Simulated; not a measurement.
Te under a change: Te → Ru

The reference is Te (space group P3_121, No. 152; a = 4.3166 Å, c = 5.9549 Å; made of chains).

The change: full substitution Te → Ru; the structure is relaxed again.

All numbers come from Kohn–Sham DFT with the PBEsol functional, run with PAW and 420 eV plane waves, no SOC. Γ-centred 21×21×21 mesh, Fermi–Dirac width 0.05 eV, for the changed cell.

```json
{
 "volume_per_atom": "13.38 Å³ (base 32.03 Å³)",
 "density": "12.54 g/cm³ (base 6.62 g/cm³)",
 "space_group": "Fm-3m (No. 225) (base P3_121 (No. 152))",
 "shortest_interatomic_distance": "2.665 Å (base 2.908 Å)",
 "band_gap": "zero (base zero)"
}
```

Spin-orbit coupling, missing from the scalar runs, can matter with Te. Stability against distortions was not tested. The final runs are not spin-polarised. No dispersion term is included in the PBEsol runs. This is not the structure that Ru has at room temperature and ambient pressure. A zero or small gap of Te can be the functional's error rather than a property of the material.
